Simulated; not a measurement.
**Response to strain in Ag**

The parent structure is Ag in the fcc (Cu type) structure (space group Fm-3m, No. 225; relaxed with 0.1 eV smearing).

```yaml
crystal:
  lattice:
    - [0.00000, 2.07416, 2.07416]
    - [2.07416, 0.00000, 2.07416]
    - [2.07416, 2.07416, 0.00000]
  atoms:
    - { symbol: Ag, position: [0.00000, 0.00000, 0.00000] }
```

Cartesian axes are those of the cell as printed.

Strains are applied to the cell and any free atomic positions relax.

Computed with PBE, PAW, 420 eV (no spin-orbit coupling).

Notes on the quantities. energy relative to the base: free energy F.

```
case                            pressure  volume per atom  energy relative to the base       space group
------------------------------  --------  ---------------  ---------------------------  ----------------
base                             0.0 GPa         17.85 Å³                   0 meV/atom   Fm-3m (No. 225)
isotropic strain −2.46 %         8.4 GPa         16.56 Å³                 +31 meV/atom   Fm-3m (No. 225)
isotropic strain +1.46 %        -3.5 GPa         18.64 Å³                +9.0 meV/atom   Fm-3m (No. 225)
uniaxial strain ε_xx = +4.92 %  -3.7 GPa         18.72 Å³                 +13 meV/atom  I4/mmm (No. 139)
tensor shear ε_yz = −2.82 %      0.3 GPa         17.83 Å³                +7.2 meV/atom     Immm (No. 71)
tensor shear ε_yz = −1.59 %      0.1 GPa         17.84 Å³                +2.2 meV/atom     Immm (No. 71)
```

Whether these cells are dynamically stable was not tested.
